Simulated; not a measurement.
Defect: interstitial H in CaS (Fm-3m), charge state +1. Calculation: PBE, PAW (plane waves to 420 eV).

Settings: 64 host sites, the relaxed PBE lattice, the Γ point alone, smearing 0.01 eV, spin-restricted, no image-charge correction. Energies are static. The charge state is imposed; whether it is stable for some Fermi level was not computed. Sites that were not tried may lie lower.

Barriers: single points on a 2×2×2 k-point mesh shifted by half a step at the bands' geometries.

The step: H moves alone to another site. Atoms about the jump, Cartesian Å from the middle of the jump, before and after:

```json
[
 {"atom": "H1", "x0": "0.52", "y0": "0.52", "z0": "0.36", "x1": "-0.52", "y1": "-0.52", "z1": "-0.36"},
 {"atom": "S2", "x0": "1.31", "y0": "1.31", "z0": "-0.44", "x1": "1.19", "y1": "1.19", "z1": "-0.44"},
 {"atom": "S3", "x0": "-1.49", "y0": "-1.49", "z0": "-0.45", "x1": "-1.50", "y1": "-1.50", "z1": "-0.44"},
 {"atom": "Ca4", "x0": "-1.71", "y0": "1.37", "z0": "-0.49", "x1": "-1.67", "y1": "1.53", "z1": "-0.45"},
 {"atom": "Ca5", "x0": "1.37", "y0": "-1.71", "z0": "-0.49", "x1": "1.53", "y1": "-1.67", "z1": "-0.45"},
 {"atom": "Ca6", "x0": "1.37", "y0": "1.37", "z0": "2.58", "x1": "1.29", "y1": "1.29", "z1": "2.42"},
 {"atom": "Ca7", "x0": "1.29", "y0": "1.29", "z0": "-3.40", "x1": "1.29", "y1": "1.29", "z1": "-3.30"},
 {"atom": "Ca8", "x0": "-1.53", "y0": "-1.53", "z0": "2.41", "x1": "-1.54", "y1": "-1.54", "z1": "2.52"},
 {"atom": "Ca9", "x0": "-1.54", "y0": "-1.54", "z0": "-3.31", "x1": "-1.53", "y1": "-1.54", "z1": "-3.39"},
 {"atom": "S10", "x0": "-1.55", "y0": "1.32", "z0": "-3.30", "x1": "-1.56", "y1": "1.31", "z1": "-3.27"},
 {"atom": "S11", "x0": "-1.49", "y0": "1.32", "z0": "2.37", "x1": "-1.56", "y1": "1.31", "z1": "2.39"},
 {"atom": "S12", "x0": "1.32", "y0": "-1.55", "z0": "-3.30", "x1": "1.31", "y1": "-1.56", "z1": "-3.27"},
 {"atom": "S13", "x0": "1.32", "y0": "-1.49", "z0": "2.37", "x1": "1.31", "y1": "-1.56", "z1": "2.39"}
]
```

Problem. Predict the transition state.

Solution. 
```csv
atom,x,y,z
H1,-0.12,-0.10,-0.44
S2,1.09,1.10,-0.44
S3,-1.32,-1.31,-0.44
Ca4,-1.75,1.53,-0.44
Ca5,1.52,-1.74,-0.44
Ca6,1.28,1.29,2.47
Ca7,1.28,1.29,-3.34
Ca8,-1.51,-1.50,2.47
Ca9,-1.51,-1.50,-3.34
S10,-1.57,1.35,-3.28
S11,-1.57,1.35,2.41
S12,1.34,-1.56,-3.28
S13,1.34,-1.56,2.41
```
It lies 0.21 eV above the start and 0.18 eV above the end. The saddle point's order was not checked, and it lies on a symmetry element of the cell, where a band can be held.
